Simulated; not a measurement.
Consider this model of molten Si$_{12}$Ge$_{12}$O$_{48}$. The frame is taken from the liquid, at a set temperature of 3400 K (mean kinetic temperature of the stretch 3506 K), run with the CHGNet potential and a short-range wall. O atoms were pushed apart under 1.9 Å during the dynamics, to hinder bonds among them. The volume is set by the preparation, not predicted. It is a model cell: composition and starting density were chosen by hand, and all elements were melted together. Levels lie close to the Fermi energy in this frame, and no moments were tried. The stretch lasted under a few ps.

```
CELL_PARAMETERS angstrom
     10.09745     0.00000     0.00000
      0.00000    10.09745     0.00000
      0.00000     0.00000    10.09745
ATOMIC_POSITIONS crystal
  Si 0.68425 0.46814 0.50713
  Si 0.40338 0.20716 0.15487
  Si 0.80842 0.08199 0.21986
  Si 0.41952 0.09111 0.85645
  Si 0.80063 0.36112 0.29012
  Si 0.65098 0.62077 0.17841
  Si 0.17560 0.31534 0.99903
  Si 0.51559 0.04976 0.37973
  Si 0.17477 0.70998 0.22163
  Si 0.59730 0.89509 0.13800
  Si 0.92646 0.62895 0.61001
  Si 0.57640 0.71585 0.92410
  Ge 0.64151 0.07655 0.63357
  Ge 0.36989 0.55297 0.49495
  Ge 0.04326 0.85699 0.67951
  Ge 0.65071 0.24511 0.84909
  Ge 0.02959 0.53293 0.34549
  Ge 0.33557 0.59720 0.06175
  Ge 0.15908 0.33665 0.51180
  Ge 0.63972 0.74078 0.57550
  Ge 0.94667 0.36891 0.83081
  Ge 0.95557 0.09587 0.46990
  Ge 0.25287 0.87747 0.44171
  Ge 0.12199 0.97764 0.89042
  O  0.46220 0.98217 0.76456
  O  0.25149 0.12727 0.88554
  O  0.01730 0.63901 0.21384
  O  0.71756 0.50366 0.24041
  O  0.21221 0.39893 0.35076
  O  0.62480 0.41074 0.64458
  O  0.23089 0.20893 0.11137
  O  0.05310 0.35186 0.64902
  O  0.16750 0.88431 0.27748
  O  0.56276 0.58717 0.44041
  O  0.94493 0.39264 0.38149
  O  0.44305 0.36204 0.19539
  O  0.46233 0.24360 0.81979
  O  0.54344 0.15268 0.55309
  O  0.65339 0.68720 0.77043
  O  0.70063 0.04362 0.33801
  O  0.80953 0.55813 0.53337
  O  0.07559 0.95866 0.49209
  O  0.26873 0.63007 0.30363
  O  0.80127 0.32235 0.90591
  O  0.27824 0.71970 0.51365
  O  0.82235 0.14905 0.56532
  O  0.89853 0.78304 0.66675
  O  0.42746 0.61355 0.90083
  O  0.66470 0.90493 0.57373
  O  0.42101 0.94050 0.46171
  O  0.70952 0.33100 0.41721
  O  0.19135 0.84143 0.77309
  O  0.94698 0.11700 0.27781
  O  0.96045 0.98234 0.78268
  O  0.53210 0.00833 0.21015
  O  0.03367 0.33735 0.98897
  O  0.33010 0.42309 0.58536
  O  0.50506 0.85073 0.98538
  O  0.45101 0.09258 0.01756
  O  0.06291 0.93805 0.07978
  O  0.65249 0.76201 0.23371
  O  0.40150 0.13197 0.31128
  O  0.10909 0.17141 0.52566
  O  0.96790 0.56452 0.76098
  O  0.76886 0.23824 0.19554
  O  0.47989 0.57531 0.17872
  O  0.68547 0.04872 0.79555
  O  0.27349 0.44692 0.00007
  O  0.22767 0.72917 0.06170
  O  0.66523 0.63079 0.01675
  O  0.76398 0.97319 0.12648
  O  0.05084 0.61258 0.49397
```

Level of theory: PBE, scalar-relativistic without spin-orbit coupling (plane waves to 420 eV, PAW). Sampling: the zone centre alone; Fermi-Dirac width 0.1 eV; no spin polarisation. One k-point is coarse where levels lie close to the Fermi energy, as here: forces can move by some tenths of an eV/Å on a denser mesh.

Q: What static pressure (without the ions' kinetic part) does the frame have on this sampling and cutoff?

A: 2.28 GPa

Q: List the forces that the calculation returns.

A: 
```tsv
atom	Fx	Fy	Fz
Si1	-4.40	-4.07	2.04
Si2	-2.14	-0.56	0.00
Si3	-2.76	1.50	2.52
Si4	-2.88	2.16	3.38
Si5	-1.81	0.20	0.51
Si6	-6.32	-0.96	-4.40
Si7	11.57	-1.86	3.59
Si8	2.69	0.26	0.27
Si9	-3.36	7.10	-3.57
Si10	3.94	-1.98	-3.08
Si11	2.63	-2.13	3.20
Si12	-4.32	-2.41	-6.09
Ge13	8.40	-7.49	4.50
Ge14	0.13	3.62	-3.16
Ge15	2.60	4.76	0.02
Ge16	-1.54	-0.55	-1.45
Ge17	3.69	-1.04	-0.21
Ge18	5.21	-1.56	-2.61
Ge19	1.99	0.48	-0.01
Ge20	-0.88	-0.58	3.31
Ge21	2.33	3.19	-3.94
Ge22	0.73	0.93	-0.98
Ge23	0.17	0.70	-1.90
Ge24	-0.98	0.15	2.93
O25	-0.16	-2.38	-2.39
O26	-2.34	-0.98	-1.76
O27	0.76	0.72	-0.55
O28	5.07	-4.49	1.94
O29	-2.74	0.85	1.65
O30	0.49	0.24	0.19
O31	0.78	1.35	0.14
O32	-1.35	0.84	2.59
O33	1.48	-3.45	0.63
O34	-0.53	-0.95	1.60
O35	-2.73	-1.53	-2.63
O36	0.43	-3.15	-0.56
O37	2.69	1.78	-0.26
O38	-8.09	4.91	-8.96
O39	-0.98	1.45	-0.04
O40	-1.30	0.48	3.75
O41	0.30	1.57	-0.87
O42	-0.04	-3.95	2.69
O43	2.36	-2.76	1.17
O44	-2.18	-0.63	0.16
O45	0.96	-0.65	2.07
O46	0.27	-1.02	0.27
O47	-2.81	-3.88	-2.70
O48	1.76	2.03	1.59
O49	0.39	1.38	-0.65
O50	-0.37	-0.84	-0.34
O51	-0.54	2.10	0.71
O52	-0.67	0.72	0.31
O53	3.42	-0.92	3.83
O54	3.24	0.41	0.95
O55	-1.94	-1.04	1.71
O56	-7.29	1.05	-1.66
O57	-1.52	-2.12	1.12
O58	3.75	-0.08	3.51
O59	0.47	2.29	2.07
O60	0.90	0.95	-4.03
O61	-0.37	4.70	0.59
O62	-3.01	4.67	-1.19
O63	0.48	-0.05	-1.25
O64	-0.97	-0.92	-0.53
O65	-0.12	1.96	-2.25
O66	0.35	1.43	-0.54
O67	1.21	3.61	2.07
O68	-2.34	-2.32	-0.47
O69	-1.40	0.02	2.01
O70	3.07	-0.77	1.66
O71	-2.02	-3.91	-4.70
O72	-1.45	1.43	2.53
```
(forces in eV/Å)
